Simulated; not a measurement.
Band offset of GaN/ZnO (10-10) on ZnO by the potential line-up, from a (10-10) superlattice of 4 layers of GaN and 4 of ZnO (both in the wurtzite type), in-plane lattice that of ZnO strained by -1 %; the cell holds Ga8N8Zn8O8. Offsets are the edge of ZnO less that of GaN.

Methods: PBE (plane waves to 420 eV, PAW); r2SCAN (plane waves to 500 eV, PAW); HSE06 (plane waves to 420 eV, PAW); HSE06 with spin-orbit coupling (plane waves to 420 eV, PAW). Geometries and values that name no level are of the first. Values not marked SOC have no spin–orbit coupling; PBE gaps are too small against experiment. Its k-point mesh 7×5×1, Fermi–Dirac width 0.01 eV. HSE06 ran on meshes of its own (5×3×1, 6×4×4, 5×3×3); its edges and gaps are taken over the mesh and over extra points off it, mostly where PBE has its edges.

```json
[
 {"quantity (eV)": "valence edge over the bulk's mean potential (HSE06)", "GaN": "3.289", "ZnO": "1.926"},
 {"quantity (eV)": "conduction edge over the same (HSE06)", "GaN": "6.165", "ZnO": "4.361"}
]
```

In the superlattice the mean electrostatic potential energy in ZnO lies +0.515 eV against that in GaN (PBE).

Question: Work out the offsets and the type of alignment.

Answer: Valence: 1.926 − (3.289) + (+0.515) = -0.85 eV. Conduction: 4.361 − (6.165) + (+0.515) = -1.29 eV. The junction is type II (staggered).
